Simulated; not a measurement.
A computed series for CdS: thickness series

The parent structure is CdS in the wurtzite structure (space group P6_3mc, No. 186).

```xyz
4
Lattice="4.1966 0.0000 0.0000 -2.0983 3.6344 0.0000 0.0000 0.0000 6.8302" Properties=species:S:1:pos:R:3 pbc="T T T"
Cd     0.0000     2.4229     6.8245
Cd     2.0983     1.2115     3.4094
S      0.0000     2.4229     2.5656
S      2.0983     1.2115     5.9807
```

Cartesian axes are those of the cell as printed.

Free-standing slabs (4 atom(s) a layer) normal to the y axis with 15 Å of vacuum; in-plane cell held at bulk.

The values are results of PBE/PAW, without spin-orbit coupling, earlier PAW set, not measurements.

Notes on the quantities. excess energy per area of both faces: slab less bulk energy over the cell's area: twice a surface energy.

```json
[
 {"change": "base", "thickness between the outermost nuclei": "–", "excess energy per area of both faces": "–", "band gap": "1.11 eV"},
 {"change": "1 layer", "thickness between the outermost nuclei": "1.69 Å", "excess energy per area of both faces": "–", "band gap": "1.97 eV"},
 {"change": "2 layers", "thickness between the outermost nuclei": "5.30 Å", "excess energy per area of both faces": "0.62 J/m²", "band gap": "1.61 eV"},
 {"change": "3 layers", "thickness between the outermost nuclei": "8.88 Å", "excess energy per area of both faces": "0.64 J/m²", "band gap": "1.45 eV"},
 {"change": "4 layers", "thickness between the outermost nuclei": "12.49 Å", "excess energy per area of both faces": "0.65 J/m²", "band gap": "1.36 eV"}
]
```

Slab and bulk use different k-meshes, which limits the precision of the excess energy. Whether these cells are dynamically stable was not tested.
